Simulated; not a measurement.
MgO (Fm-3m) under biaxial stress in (001) (compression positive): band gap by PBE, rigid bands (plane waves, PAW, scalar-relativistic). The unloaded cell, whose axes the loads refer to:

```xyz
2
Lattice="0.0000 2.1071 2.1071 2.1071 0.0000 2.1071 2.1071 2.1071 0.0000" Properties=species:S:1:pos:R:3 pbc="T T T"
Mg     0.0000     0.0000     0.0000
O      2.1071     2.1071     2.1071
```

| biaxial stress in (001) (compression positive) (GPa) | volume per atom (Å³) | band gap (eV) |
|---|---|---|
| -9 | 9.81 | 4.22 |
| -6 | 9.63 | ? |
| -3 | 9.48 | 4.59 |
| 0 | 9.35 | 4.73 |
| 3 | 9.24 | 4.83 |
| 6 | 9.14 | 4.91 |
| 9 | 9.06 | 4.99 |

Problem. Fit a straight line to band gap against the load over the rows given, and predict the row at -6 GPa.

Solution. The means are x̄ = 1.000 GPa and ȳ = 4.7117; Σ(x − x̄)(y − ȳ) = 8.840 and Σ(x − x̄)² = 210.0, so the slope is 42.1 meV per GPa, and the rows given lie within 71 meV of the line. At -6 GPa the line gives 4.42 eV; the calculation gives 4.42 eV, 0.068 % from it.

Spin-orbit coupling is left out. Stresses and pressures are the targets of the relaxation. Gaps are resolved to about 0.01 eV. The structure type is held at every load. Geometry: cell and atoms relaxed with PBEsol.
